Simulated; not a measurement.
Consider a (110) superlattice of 7 layers of InAs and 7 of ZnS (both in the zinc blende type), in-plane lattice that of Ge; the cell holds In7As7Zn7S7; the substrate's cell, relaxed on its own mesh, departs from cubic by 0.3 %.

Level of theory: PBE (plane waves to 420 eV, PAW). No spin–orbit coupling. Its k-point mesh 8×6×1, Fermi–Dirac width 0.01 eV.

Predict its period and the strains of the two materials.


```
Item                                                                                               Value
-----------------------------------------------------------------------  -------------------------------
period                                                                                           29.22 Å
in-plane lattice vector                                                                          4.078 Å
strain of bulk InAs held on this lattice, in plane and along the normal  -6.79 and -7.05 %, then +6.08 %
strain of bulk ZnS held on this lattice, in plane and along the normal   +5.93 and +5.64 %, then -3.21 %
```
